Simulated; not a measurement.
Start from Li2S in the anti-fluorite structure (space group Fm-3m, No. 225; a = 5.706 Å). Axes: x, y, z lie along the cube axes.

Computed with Kohn–Sham DFT with the PBE functional, run with PAW and 420 eV plane waves, no spin-orbit coupling.

Base values:

The valley order is X along ⟨100⟩ 3.39 eV; Γ 4.25 eV and the pressure is 0.00 GPa. The electron mass comes out as 0.64 mₑ along k, 0.34 mₑ across (at X).

Perturbation: biaxial strain −0.42 %, plane normal [111], relaxed out of plane (Cartesian); in-plane vectors clamped, the third vector and the atoms free.

**Question.** How does this affect the out-of-plane strain?

**Answer.** The out-of-plane strain comes out as +0.19 %.

**Question.** What happens to the valley order?

**Answer.** The valley order (the lowest conduction-band minima on the path, energy above the VBM, named in the base's zone) changes from X along ⟨100⟩ 3.39 eV; Γ 4.25 eV to X along [010] 3.38 eV; Γ 4.27 eV.

**Question.** Predict the new pressure.

**Answer.** The pressure (mean of the normal stresses, compression positive) goes from zero to 0.27 GPa.

**Question.** What happens to the electron mass?

**Answer.** The electron mass changes from 0.64 mₑ along k, 0.34 mₑ across (at X) to 0.63 mₑ along k, 0.34 mₑ across (at X).

The levels and masses belong to the bands next to the band gap. Effective masses come from finite differences of ±0.01 Å⁻¹. Along k means along the line from Γ to the band edge. No phonon test of stability was made.
